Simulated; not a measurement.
CdTe (zinc blende, F-43m): quasi-harmonic values at 300 K, zero-point motion included, from the program (plane waves, PAW) with several functionals, beside measured values. Phonon and k meshes: LDA 5×5×5 / 10×10×10; PBEsol 4×4×4 / 8×8×8; PBE 4×4×4 / 8×8×8; r2SCAN 3×3×3 / 9×9×9. Dynamical quadrupoles are not included in the interpolation of the phonons between the solved wave vectors. Spin-orbit coupling is not included. Misses against the measured value stand in brackets.

| quantity | LDA | PBEsol | PBE | r2SCAN | measured |
|---|---|---|---|---|---|
| Grüneisen parameter | 0.54 (+4 %) | 0.58 (+12 %) | 0.76 (+46 %) | 0.60 (+15 %) | 0.52 |
| lattice constant a (Å) | 6.419 (-0.9 %) | 6.501 (+0.3 %) | 6.636 (+2.4 %) | 6.570 (+1.4 %) | 6.480 |

Static volumes: LDA 32.92, PBEsol 34.16, r2SCAN 35.29, PBE 36.24 Å³/atom. The Grüneisen parameter rises with the volume in this order; LDA lies closest to the measured value, and PBE is high by 46 %. The lattice constant a rises with the volume in this order; PBEsol lies closest to the measured value, and PBE is high by 2.4 %.

These misses hold whatever the vibrational approximation and the meshes add; that part was not separated from the functional's. The r2SCAN phonons come from finite displacements on a mesh that can be coarser than the others'. The source of the Grüneisen parameter states no temperature.

Measured values: Cormac Toher, Corey Oses, Jose J. Plata et al., Physical Review Materials (2017), arXiv:1611.05714; M J Lucero, T M Henderson, G E Scuseria, Journal of Physics Condensed Matter (2012), arXiv:1111.4515.

The PAW data sets were generated under PBE and serve the other functionals too.

The program is a code for electronic structure.
